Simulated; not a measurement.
Consider Be in the hcp (Mg type) structure (space group P6_3/mmc, No. 194; a = 2.2645 Å, c = 3.5609 Å). Axes: x lies along a and z along c of the hexagonal cell.

Calculations: PBE, spin-orbit coupling left out, earlier PAW set.

Free-standing slabs (1 atom(s) a layer) normal to the z axis with 15 Å of vacuum; in-plane cell held at bulk.

One change was made to it. Results:

```tsv
quantity	base	after
excess energy per area of both faces (slab less bulk energy over the cell's area: twice a surface energy) (uncertain by up to 0.07 J/m²)	–	3.4 J/m²
shortest interatomic distance	2.209 Å	2.264 Å
band gap	zero	zero
```

Q: Which of these changes matches the shifts?
A) 5 layers
B) 4 layers
C) 7 layers
D) 6 layers
E) 2 layers

A: E, 2 layers. For comparison, the shortest interatomic distance in the other runs: 6 layers gives 2.227 Å; 7 layers gives 2.222 Å; 5 layers gives 2.232 Å; 4 layers gives 2.235 Å.

Slab and bulk use different k-meshes, which limits the precision of the excess energy. Whether these cells are dynamically stable was not tested.
